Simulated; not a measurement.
A user runs the unnamed code on CrCuSe₂ (P1, 4 atoms in the cell) and asks whether the run is sound. The aim is a self-consistent single point with DFT, PBE, plane waves, default PAW files.

Input as run:

Unnamed-code input:
```yaml
# CrCuSe2
crystal:
  lattice:
    - [1.816057, 1.048501, 6.592979]
    - [-1.816057, 1.048501, 6.592979]
    - [0.000000, -2.097002, 6.592979]
  atoms:
    - { symbol: Cr, position: [-0.006430, 0.020505, -0.015767], spin: 3.0 }
    - { symbol: Cu, position: [0.494997, 0.500211, 0.508279] }
    - { symbol: Se, position: [0.274188, 0.260105, 0.266998] }
    - { symbol: Se, position: [0.737245, 0.719179, 0.740489] }
basis:
  ecutwfc: 30.9 Ry
  ecutrho_ratio: 2
kpoints:
  mp_grid:
    grid: [5, 5, 5]
hamiltonian:
  xc: pbe
  pseudopotentials:
    kind: paw
magnetization:
  spin_polarized: true
scf:
  occupations:
    method: cold
    width: 0.0037 Ry
output:
  forces: true
  eigenvalues: true
  stress: true
```

The program printed (abridged):

```
WARN basis.ecutrho_ratio = 2 (ecutrho = 840.8318350010292 eV) is below the records' recommended cutoff
settings of this run that can trade accuracy for cost: basis.ecutrho_ratio < 4. Do not mix this run's numbers with those of runs without the same settings …
   [... lines left out ...]
Pseudopotentials: kind: paw
Pseudopotential: Cr, paw, valence charge 14
Pseudopotential: Cu, paw, valence charge 19
Pseudopotential: Se, paw, valence charge 16
Crystal: 4 atoms, lattice volume = 75.324 Å³
Basis set: ecut = 420.4159175005146 eV, 1457 PW (Γ), FFT grids on a1−a3, a2−a3, a3, exchange–correlation on 48×48×80 points (8 copies of the dense FFT grid, shifted against one another)
Bands: 41, of which v1, the nominal top of the filled ones, is band 33 counted from 1 (32 counted from 0)
Symmetry: 1 space group operations
Space group: P1 (ITA 1), of the structure as read, at distance tolerance 4.2e-5 Å
Magnetic group: BNS 1.1 (UNI 1), of the structure as read, at distance tolerance 4.2e-5 Å
k-points: 63 of 125 (time reversal used)
Initial density: superposition of atomic densities (chi_scale 0.1, normalization cell, long waves kept (reshape's long-wave potential 0.08 eV rms))
Starting moments: Σ|m| = 3 μB on 1 of 4 sites
Initial wavefunctions: pseudopotential atomic-orbital guess
Eigensolver: davidson
Functional: x = pbe(κ = 0.804, μ = 0.2195149727645171), c = pbe(β = 0.06672455060314922)
SCF iter   1: F=—  HF=-20942.332582 eV  |F-HF|=—  |Δ(HF+E_count)|=         —  Δρ=4.84e-2 (↑4.84e-2 ↓2.26e-2)  dr2=7.18e0  dr2_m=3.60e-1  M=3.011 μB ∫|m|=3.349 μB  β_m=0.30  ethr=3.10e-3  ⟨swp⟩=5.4  Hψ=17354  notcnv=0  defer=10
Mixer restart at iter 1: flushing history
all-band conjugate gradients solve this SCF's bands
preconditioner: auto → Kerker (q_TF=auto, 2.662 Å⁻¹)
   [... lines left out ...]
SCF iter  15: F=—  HF=-20941.444961 eV  |F-HF|=—  |Δ(HF+E_count)|=   2.65e-7  S|Δr|=    0.00e0  Δρ=7.08e-6 (↑7.08e-6 ↓5.62e-6)  dr2=1.09e-7  dr2_m=8.57e-10  M=3.000 μB ∫|m|=3.337 μB  β_m=0.78  ethr=8.31e-10  ⟨swp⟩=2.0  Hψ=6421  notcnv=0  defer=351
SCF iter  16: F=-20941.444961 eV  HF=-20941.444961 eV  |F-HF|=2.95e-9  |Δ(HF+E_count)|=   3.14e-9  S|Δr|=    0.00e0  Δρ=1.30e-6 (↑1.30e-6 ↓1.20e-6)  dr2=6.15e-9  dr2_m=6.14e-11  M=3.000 μB ∫|m|=3.337 μB  ethr=1.54e-10  ⟨swp⟩=9.6  Hψ=20036  notcnv=0
SCF 1 converged in 16 iterations: F = -20941.444961 eV  dr2 = 6.15e-9
Stability not checked (fill_not_monotonic)
Magnetization: 3.0000 μB (34.0000 up, 31.0000 down)
Absolute magnetization: 3.3362 μB (∫|ρ↑−ρ↓|, with the PAW one-centre terms)
Spin contamination: 0.0859 ħ² per cell (⟨S²⟩ above its minimum at these occupations)
Per-site moments (μB) at R_I (Å): [(2.666789905878879, 0.9824891551688671), (0.009971002660451833, 1.1782613386681449), (-0.04586672852056937, 1.0013801006880798), (-0.04750994664253527, 0.9824891551688671)]
Free energy (F): -20941.444961 eV
   [... lines left out ...]
Fermi energy:    11.161646 eV
   [... lines left out ...]
  P = ⅓ Tr σ = 3.0454 GPa (30.454 kbar)
  The stress holds the Pulay correction, which leaves out the density cutoff's part. Without it, at fixed plane waves, as pw.x and ABINIT print it …
settings of this run that can trade accuracy for cost: basis.ecutrho_ratio < 4. Do not mix this run's numbers with those of runs without the same settings …
```

### Question
Is anything amiss in this input, and did it matter?

### Answer
The run is not sound. The fault is a density cutoff or grid that is too coarse. The density and potential grid has to resolve products of orbitals and any augmentation charge. To fix it, restore the density cutoff. The run converged in 16 iterations without an error; against the sound input the free energy falls by 6.2 meV/atom, the pressure goes from 2.67 to 3.05 GPa, the largest force moves little (1.848 to 1.851 eV/Å) and the size of the net moment stays at 0.75 μB/atom. The full log also holds (shortened here): “WARN basis.ecutrho_ratio = 2 (ecutrho = 840.8318350010292 eV) is below the records' recommended cutoff”. At a fixed set of plane waves, without the program's Pulay estimate, the pressure is 3.00 GPa against 2.62 GPa.

An input that runs soundly differs in these lines (not the only fix; some lines may just follow from the change or write a value another way):
```diff
-  ecutrho_ratio: 2
```

With that input, the run converged in 16 iterations: free energy E − TS (on the zero of these files) -20941.4203 eV; Fermi level (on the code's own zero) 11.16 eV; pressure 2.67 GPa; largest force (vector length) 1.848 eV/Å; size of the cell's spin moment 3.00 μB (DFT, PBE, plane waves, default PAW files).

On the sound input: the starting cell was generated: these elements placed on a structure prototype, without a prior relaxation; it need not be a known phase or ordering of this composition. Its atoms were displaced at random from the sites of space group no. 166. With one magnetic atom in the cell only a parallel order is possible. Forces in this geometry exceed 1 eV/Å. The unnamed code's pressure includes its estimate of the finite-basis (Pulay) stress. Without a gap this mesh is coarse (it stands for a supercell whose shortest vector is 18 Å).
